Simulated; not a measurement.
Seebeck coefficient (μV/K, mean over directions) of n-type LiF (P6_3mc) against carrier density, PBEsol, rigid bands run with an electronic-structure code. Computed gap 7.60 eV; densities at which minority carriers matter at this gap, or further valleys turn the trend, are left out. Conductivity mass 0.85 mₑ (harmonic mean over directions), N_c = 2.0e19 cm⁻³ at 300 K.

```json
[
 {"electron density": "1e16 cm⁻³", "300 K": "-867", "500 K": "?"},
 {"electron density": "1e17 cm⁻³", "300 K": "-669", "500 K": "?"},
 {"electron density": "1e18 cm⁻³", "300 K": "-471", "500 K": "-537"},
 {"electron density": "3e18 cm⁻³", "300 K": "-377", "500 K": "-443"},
 {"electron density": "1e19 cm⁻³", "300 K": "-276", "500 K": "-340"},
 {"electron density": "3e19 cm⁻³", "300 K": "-189", "500 K": "-249"},
 {"electron density": "1e20 cm⁻³", "300 K": "-107", "500 K": "-157"},
 {"electron density": "3e20 cm⁻³", "300 K": "-56", "500 K": "-90"},
 {"electron density": "1e21 cm⁻³", "300 K": "-26", "500 K": "-43"}
]
```

Q: Fill in the missing entries.

A: 
- 1e16 cm⁻³, 500 K: -934
- 1e17 cm⁻³, 500 K: -735

Rigid bands with a gap fixed in temperature, one relaxation time for all states, no polarons or phonon drag, and whether or not such doping can be reached. Spin-orbit coupling is left out.

Computed structure with no diffraction record at hand here (it may be known, metastable or hypothetical): LiF (P6_3mc).
